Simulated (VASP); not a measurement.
# SrTiO3: energy against strain

SrTiO3 (cubic perovskite, Pm-3m, 11.984 Å³/atom and stress up to 0.13 GPa in the relaxed cell, cube axes along x, y and z) under a strain ε along a cube axis (axis z), the other axes held. r2SCAN in VASP (plane waves, PAW), 600 eV, 8×8×8 Γ-centred mesh, Gaussian smearing 0.05 eV; ions are relaxed, or left where forces stay under 0.02 eV/Å, within the symmetry of each cell.

Here s stands for strain and y for E less E0.

| strain (%) | E less E0 (meV/atom) |
|---|---|
| -1.50 | 3.40 |
| -1.00 | 1.57 |
| -0.50 | 0.44 |
| 0.00 | 0.00 |
| 0.50 | 0.25 |
| 1.00 | 1.10 |
| 1.50 | 2.55 |
| 3.00 | ? |

Question: Using a parabola, estimate the missing y at s = 3.00 from the other rows, showing the fit.

Answer: Least squares gives y = 0.012 - 0.2629·s + 1.3181·s². Residuals (row less fit): 0.028, -0.023, -0.033, -0.012, 0.040, 0.033, -0.033; standard error 0.040 (degrees of freedom: 4). Twice the quadratic coefficient over the volume, 2 × 1.3181 meV × 10⁴ × 0.1602 / 11.984 Å³, is the elastic constant C11 = 352 ± 5 GPa (± standard error of the fit, which holds the terms cut off). At the withheld row, y = 0.012 - 0.2629 × 3.0 + 1.3181 × 3.0² = 11.086 meV/atom. The calculation gives 10.12 meV/atom, 0.966 meV/atom below the prediction (9.5 % of the range of y in the table). The row lies outside the fitted rows, so this is an extrapolation. From the scatter of the fitted rows alone, a prediction at this place has a standard error of 0.152 meV/atom, so the miss is 6.4 times that.

A polynomial of degree 3 through the 12 other runs of the series gives 10.08 there, so most of the miss is curvature that the fit leaves out. The primitive cell can neither tilt nor turn polar against its symmetry, as such crystals can under strain. SrTiO3 is here the ideal cubic form; the compound is cubic at room temperature, and its octahedra tilt at low temperature. Rows are the converged runs of the series near zero and its far end, less any whose ions stayed unrelaxed beside relaxed ones; series whose fitted rows scatter by over a few per cent of the range, as at a crossing or softening among them, aren't shown in this form. Most that stay on the fit to the last digits aren't either.
